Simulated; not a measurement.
The starting structures come from a database of crystals and need not be the phases stable at ambient conditions.

 Where the default PAW files enter, the runs use the earlier of the program's two default sets.

Here is the system:

```yaml
crystal:
  lattice:
    - [3.80905, 0.00000, 0.00000]
    - [-1.90453, 3.29873, 0.00000]
    - [0.00000, 0.00000, 43.57653]
  atoms:
    - { symbol: Zn, position: [0.00000, 0.00000, 0.14290] }
    - { symbol: Zn, position: [0.66667, 0.33333, 0.78580] }
    - { symbol: Zn, position: [0.66667, 0.33333, 0.07150] }
    - { symbol: Zn, position: [0.00000, 0.00000, 0.57140] }
    - { symbol: Zn, position: [0.33333, 0.66667, 0.21420] }
    - { symbol: Zn, position: [0.00000, 0.00000, 0.71430] }
    - { symbol: Zn, position: [0.66667, 0.33333, 0.64290] }
    - { symbol: Zn, position: [0.33333, 0.66667, 0.35720] }
    - { symbol: Zn, position: [0.33333, 0.66667, 0.00000] }
    - { symbol: Zn, position: [0.00000, 0.00000, 0.42850] }
    - { symbol: Zn, position: [0.00000, 0.00000, 0.92850] }
    - { symbol: Zn, position: [0.66667, 0.33333, 0.28570] }
    - { symbol: Zn, position: [0.66667, 0.33333, 0.49990] }
    - { symbol: Zn, position: [0.33333, 0.66667, 0.85710] }
    - { symbol: S, position: [0.00000, 0.00000, 0.98220] }
    - { symbol: S, position: [0.00000, 0.00000, 0.19650] }
    - { symbol: S, position: [0.66667, 0.33333, 0.33940] }
    - { symbol: S, position: [0.66667, 0.33333, 0.69650] }
    - { symbol: S, position: [0.00000, 0.00000, 0.76800] }
    - { symbol: S, position: [0.33333, 0.66667, 0.91060] }
    - { symbol: S, position: [0.33333, 0.66667, 0.26780] }
    - { symbol: S, position: [0.66667, 0.33333, 0.55350] }
    - { symbol: S, position: [0.33333, 0.66667, 0.41070] }
    - { symbol: S, position: [0.33333, 0.66667, 0.05360] }
    - { symbol: S, position: [0.00000, 0.00000, 0.48200] }
    - { symbol: S, position: [0.00000, 0.00000, 0.62500] }
    - { symbol: S, position: [0.66667, 0.33333, 0.83930] }
    - { symbol: S, position: [0.66667, 0.33333, 0.12500] }
```

Space group of this cell: P3m1. The cell is taken as given.

All values below come from r2SCAN (plane waves, PAW).

The current runs along the normal of the first two printed vectors; no spin-orbit coupling. Scaled by the factor s: all lengths (ions clamped). Meshes 12×12×1 and 12×12 across the current in all rows.

```tsv
s	mean pressure (GPa)	band gap (eV)
0.98	5.5	3.02
1.00	0.1	2.74
1.02	-4.0	?
```

### Question
Take the slope of the band gap against ln s from the two given rows, extrapolate to s = 1.02, and say what the run there gives.

### Answer
Slope = (3.02 − 2.74) / ln 0.98 = -13.9 eV. The line gives 2.74 + (-13.9) × ln 1.02 = 2.47 eV. The run gives 2.46 eV, which is on the line within the rounding of the given gaps.
